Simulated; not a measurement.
Consider MoSe2 in the 2H-MoS2 type structure (space group P6_3/mmc, No. 194; a = 3.277 Å, c = 12.732 Å; layered, stacked along the Cartesian z axis).

(Cell as relaxed with PBE-D3(BJ).)

Levels (PAW): PBE-D3(BJ) (420 eV, no spin-orbit coupling); r2SCAN+rVV10 (500 eV, scalar-relativistic without spin-orbit coupling).

Each level relaxes its own structure.

| quantity | PBE-D3(BJ) | r2SCAN+rVV10 |
|---|---|---|
| volume per atom | 19.74 Å³ | [?] |
| lattice parameter a | 3.277 Å | [?] |
| lattice parameter c | 12.732 Å | [?] |
| band gap | 0.74 eV | [?] |
| gap character | indirect, Γ → K–Γ (47 % along) | [?] |
| hole mass | 1.6 mₑ along c, 0.75 mₑ across | [?] |

Question: Given the PBE-D3(BJ) results, estimate those of r2SCAN+rVV10.

Answer: 
- volume per atom, r2SCAN+rVV10: 20.65 Å³
- lattice parameter a, r2SCAN+rVV10: 3.305 Å
- lattice parameter c, r2SCAN+rVV10: 13.096 Å
- band gap, r2SCAN+rVV10: 0.98 eV
- gap character, r2SCAN+rVV10: indirect, Γ → k = (0.182, 0.182, 0) in the run's primitive reciprocal basis
- hole mass, r2SCAN+rVV10: 1.2 mₑ along c, 0.83 mₑ across

PBE-D3(BJ)'s volume per atom lies 0.916 Å³ below r2SCAN+rVV10's (4.4 %); PBE-D3(BJ)'s lattice parameter a lies 0.028 Å below r2SCAN+rVV10's (0.9 %); PBE-D3(BJ)'s lattice parameter c lies 0.364 Å below r2SCAN+rVV10's (2.8 %); PBE-D3(BJ)'s band gap lies 0.24 eV below r2SCAN+rVV10's; they disagree on the gap character. Neither level is exact; r2SCAN+rVV10 is the comparison here, not a measurement.

Masses are band curvatures over ±0.01 Å⁻¹ around the edge. Whether these cells are dynamically stable was not tested.
